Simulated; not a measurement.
A 65-atom cell of O on the N site + 1 H in zinc-blende BN, charge +2, off equilibrium (a step of a relaxation). All values below come from PBE, PAW (plane waves to 420 eV). 2×2×2 shifted k-points, no spin polarisation. The relaxation began from host sites, with small random moves. Other starts of this defect can end lower.

```
65
Lattice="7.250 0.000 0.000 0.000 0.000 -7.250 0.000 7.250 0.000" Properties=species:S:1:pos:R:3 pbc="T T T"
B      0.006    -0.034    -0.014
B     -0.253     1.553    -2.106
B      1.890     1.772     0.073
B      1.808    -0.035    -1.795
O      1.103     2.943    -0.705
N      0.861     0.881    -2.762
N      2.681     0.922    -0.920
N      2.677     2.711    -2.712
B     -0.012     3.651     0.043
B     -0.013     5.414    -1.826
B      1.851     5.443     0.016
B      1.854     3.665    -1.823
N      0.914     6.333    -0.912
N      0.909     4.530    -2.702
N      2.748     4.563    -0.878
N      2.702     6.350    -2.721
B     -0.035    -0.032    -3.688
B      0.025     1.772    -5.427
B      1.840     1.850    -3.637
B      1.817     0.019    -5.463
N      0.909     2.712    -4.532
N      0.922     0.916    -6.333
N      2.727     0.917    -4.533
N      2.786     2.728    -6.301
B      0.006     3.627    -3.648
B      0.019     5.416    -5.429
B      1.818     5.449    -3.587
B      1.817     3.658    -5.410
N      0.906     6.348    -4.531
N      0.922     4.573    -6.288
N      2.732     4.554    -4.518
N      2.726     6.360    -6.339
B      3.642    -0.021     0.005
B      3.631     1.823    -1.810
B      5.428     1.819     0.019
B      5.400    -0.047    -1.809
N      4.529     2.719    -0.941
N      4.504     0.901    -2.727
N      6.318     0.855    -0.933
N      6.303     2.709    -2.737
B      3.664     3.642     0.025
B      3.629     5.433    -1.822
B      5.424     5.430     0.006
B      5.413     3.597    -1.808
N      4.535     6.351    -0.892
N      4.519     4.518    -2.724
N      6.350     4.512    -0.936
N      6.330     6.312    -2.724
B      3.618    -0.004    -3.631
B      3.627     1.793    -5.430
B      5.386     1.793    -3.665
B      5.431    -0.015    -5.455
N      4.548     2.730    -4.519
N      4.542     0.920    -6.333
N      6.352     0.893    -4.557
N      6.356     2.707    -6.391
B      3.638     3.651    -3.615
B      3.628     5.449    -5.428
B      5.429     5.422    -3.632
B      5.440     3.647    -5.446
N      4.537     6.346    -4.535
N      4.553     4.538    -6.347
N      6.348     4.531    -4.544
N      6.342     6.340    -6.350
H      0.492     2.235    -1.336
```

Which atoms (counted from 1) feel the largest forces, and how much energy is released by the end of this relaxation?


| atom | Fx | Fy | Fz | size (eV/Å) |
|---|---|---|---|---|
| O5 | -2.14 | -3.35 | -2.18 | 4.53 |
| H65 | 2.08 | 2.11 | 2.22 | 3.71 |
| B2 | -2.60 | -1.76 | -1.17 | 3.35 |
| B9 | -0.89 | 2.44 | 1.50 | 3.00 |
| B12 | 1.69 | 2.09 | -0.67 | 2.77 |
| B3 | 1.47 | 0.00 | 1.44 | 2.06 |
Relaxation lowers the energy by 1.65 eV.
